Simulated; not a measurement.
Start from C (space group Ia-3, No. 206; a = 4.449 Å; a hypothetical phase, not in the database extracts checked). Axes: x, y, z lie along the cube axes.

It is then changed as follows: uniaxial stress, 1 GPa compression along x, with the cell and atoms free to relax against it.

Levels (PAW): PBEsol (420 eV, without spin-orbit coupling); r2SCAN (500 eV, no spin-orbit coupling).

The geometry is relaxed with PBEsol. The strained cell is still almost cubic, so X, U₀, Y₀ and Σ₀ all lie at or right beside what is the single point H in the cubic cell, and their levels agree for that reason.

| Item | Result |
|---|---|
| PBEsol lowest conduction level above the VBM at special points | X 2.29 eV; U₀ 2.29 eV; Y₀ 2.29 eV; Σ₀ 2.29 eV |
| PBEsol gap character | direct at X |
| PBEsol pressure | 0.33 GPa |

### Question
Predict the lowest conduction level above the VBM at special points, gap character and pressure from r2SCAN.

### Answer
The lowest conduction level above the VBM at special points becomes X 2.55 eV; U₀ 2.55 eV; Y₀ 2.55 eV; Σ₀ 2.55 eV (PBEsol: X 2.29 eV; U₀ 2.29 eV; Y₀ 2.29 eV; Σ₀ 2.29 eV); the gap character stays direct at X; the pressure rises by 4.414 GPa to 4.75 GPa.

Single points use the geometry relaxed with PBEsol. Their cutoffs differ, which shifts pressures a little. Load acts through the strain it causes; cell and atoms are relaxed under it. Stability under load was not tested beyond the relaxation. k-point labels follow each cell's own Brillouin zone.
